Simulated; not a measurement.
The complex Cu vacancy + Pd on the Cu site in fcc Cu (the Cu site; Cu 2.57 Å away) and its isolated parts, neutral cells.

These are PBE, PAW (plane waves to 420 eV) values and carry that method's errors. Cell and caveats: 32-site cell; 6×6×6 shifted k-points; no Hubbard U; energies good to tenths of an eV; the relaxation kept the symmetry of the starting site.

```json
[
 {"defect": "Cu vacancy", "charge": "0", "E_f, elements as references (eV)": "1.11"},
 {"defect": "Pd on the Cu site", "charge": "0", "E_f, elements as references (eV)": "-0.31"}
]
```

Question: Is the complex bound, and by how much?

Answer: The complex has E_f = 0.75 eV: 1.11 + -0.31 − (0.75) = 0.05 eV, within the error of this cell, so no clear binding.
